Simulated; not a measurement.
monolayer GaS under biaxial strain, atoms relaxed at each strain; no spin-orbit coupling. Depth of the conduction edge below the vacuum level, read on the runs' k-meshes; the valley that forms the edge may change with strain.

Level of theory: PBE (plane waves to 420 eV, PAW).

| run | strain (%) | conduction edge below vacuum (eV) |
|---|---|---|
| -4 % | -4 | 3.71 |
| -2 % | -2 | 3.70 |
| +0 % | 0 | 3.87 |
| +2 % | 2 | ? |
| +4 % | 4 | 4.58 |
| +6 % | 6 | 4.91 |

Q: Fit a straight line y = a·x + b by least squares to the 5 complete rows (x: strain (%); y: conduction edge below vacuum (eV)).

A: the means are x̄ = 0.80 and ȳ = 4.1540; Σ(x − x̄)² = 68.800 and Σ(x − x̄)(y − ȳ) = 8.9240, so a = 0.130 and b = ȳ − a·x̄ = 4.050. The largest residual is 0.180. The depth rises along the line, so the conduction edge itself falls, by 0.130 eV for each 1 % of biaxial strain, but this is only an average over the range: the edge hardly moves between -4 and -2 %, and falls faster than this average under tension.

Q: What does the line predict for the withheld row, +2 %, and what did the calculation give?

A: the line gives 4.31; the calculation gave 4.23, a miss of -0.08. This comes from the bend in the series, which a straight line can't follow, and not from random scatter: the calculated depths lie below the line in the middle of the range and above it at both ends.
